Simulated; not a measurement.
Results of PBE0 (PAW) for antifluorite Li₂Te.

Run with plane-wave cutoff 460 eV, 8×8×8 k mesh, Fermi–Dirac smearing 0.01 eV, scalar-relativistic PAW data made under PBE.

Computed points:

```json
[
 {"V (Å³/atom)": "21.554", "E − E_lowest (meV/atom)": "5.31"},
 {"V (Å³/atom)": "22.122", "E − E_lowest (meV/atom)": "1.28"},
 {"V (Å³/atom)": "22.414", "E − E_lowest (meV/atom)": "0.30"},
 {"V (Å³/atom)": "22.689", "E − E_lowest (meV/atom)": "0.00"},
 {"V (Å³/atom)": "23.256", "E − E_lowest (meV/atom)": "1.16"},
 {"V (Å³/atom)": "23.823", "E − E_lowest (meV/atom)": "4.47"}
]
```

What bulk modulus B0 and pressure derivative B′ does a third-order Birch–Murnaghan fit give?

V0 = 22.691 Å³/atom, B0 = 27.5 GPa, B′ = 3.9 (fit to the energies at full precision).

Measured, for comparison: equilibrium volume per atom 23.06 Å³/atom (temperature not stated, no zero-point or thermal correction; as tabulated in Syrotyuk et al. (2015), arXiv:1510.06546). Computed (rounded) less measured: equilibrium volume per atom -1.6 %. A static lattice is as a rule a little smaller and stiffer than an uncorrected measurement, which can account for part of this.

Spin–orbit coupling is not included.

Static lattice: no zero-point or thermal effects.

It cost about 16 core-minutes (a rough figure) of CPU time.

The program is a quantum-chemistry and plane-wave code.
